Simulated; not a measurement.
Bader charge (e) of the atoms of the slab's upper half, from the top down, for a constructed model of the (0001) surface of hcp Ti, a layer of Ga in place of the second plane (bottom of the slab: a bare face, its two planes held).

Calculation: PBE (plane waves to 420 eV, PAW).

Slab: 6 atoms, 11.2 Å thick at the start; k 15x15x1, smearing 0.1 eV, dipole-corrected; 2 atoms held, the rest relaxed; start symmetry kept, larger cells not searched; no spin, no spin-orbit, no U. In PBE it lies 0.19 eV a 1x1 cell over the lowest computed structure of the same composition (a layer of Ga in place of the third plane).

```tsv
atom	depth (Å)	Bader charge (e)
Ti6	0.00	0.34
Ga5	2.23	-0.71
Ti4	4.50	0.40
```
